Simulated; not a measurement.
## Na3Sb, response to strain

The reference is Na₃Sb (space group P6_3/mmc, No. 194; a = 5.312 Å, c = 9.453 Å). Axes: x lies along a and z along c of the hexagonal cell.

Strains are applied to the cell and any free atomic positions relax.

Computed with PBEsol/PAW, no spin-orbit coupling.

Notes on the quantities. energy relative to the base: free energy F.

```tsv
uniaxial strain ε_xx (%)	energy relative to the base (meV/atom)
-3	3.8
-2.25	2.1
-1.5	0.9
-0.75	?
0	0.0
```

Task: Fit ΔE = Aε² + Bε³ (ε in %) to the rows shown and predict the withheld row.

Result: Least squares on the printed values gives A = 0.386 and B = -0.012 meV/atom (largest residual 0.0 meV/atom); this predicts 0.2 meV/atom, and the run gives 0.2 meV/atom, in agreement.

Stability against distortions was not tested.
